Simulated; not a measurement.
Band structure of Cr (P-1, 2 atoms in the cell).

```yaml
crystal:
  lattice:
    - [2.96890, 0.00000, 0.00000]
    - [0.00000, 2.96890, 0.00000]
    - [0.00000, 0.00000, 2.96890]
  atoms:
    - { symbol: Cr, position: [0.00575, 0.99602, 0.99737], spin: 3.0 }
    - { symbol: Cr, position: [0.49425, 0.50398, 0.50263], spin: 3.0 }
```
(The spins are starting values, not results.)

Level of theory: PBE, PAW files (plane waves).

Settings: basis.ecutwfc = 420 eV; kpoints.mp_grid.grid = 6 6 6; hamiltonian.xc = pbe; hamiltonian.pseudopotentials = {kind: paw} (the program's default PAW files); magnetization.spin_polarized = true; scf.occupations.method = gaussian; scf.occupations.width = 0.1 eV; kpoints.band_path.npoints = 8.

The starting cell comes from a database of computed structures (which also holds hypothetical and non-ambient phases and stackings), without a prior relaxation at this level. Its atoms were displaced at random from the sites of space group no. 229. The program's own search went on from the first solution to a lower state. The program warned that a starting moment was not kept.

Levels in eV from the Fermi level, bands 11 to 18 of the first spin channel:
```
point     11     12     13     14     15    16    17    18
-----  -----  -----  -----  -----  -----  ----  ----  ----
Γ      -3.64  -0.89  -0.88  -0.88   1.20  1.20  2.48  2.48
X      -2.00  -1.06  -1.01  -0.68  -0.16  0.57  0.58  1.59
M      -2.11  -2.11   0.67   0.73   0.78  0.96  1.39  2.14
R      -2.52  -1.46  -1.46  -1.45   0.72  0.72  2.19  2.19
```

Bands cross the Fermi level along this path, so the cell is metallic at this level.

The net moment of the cell came out as 0.00 μB.

Keys are those of the program.
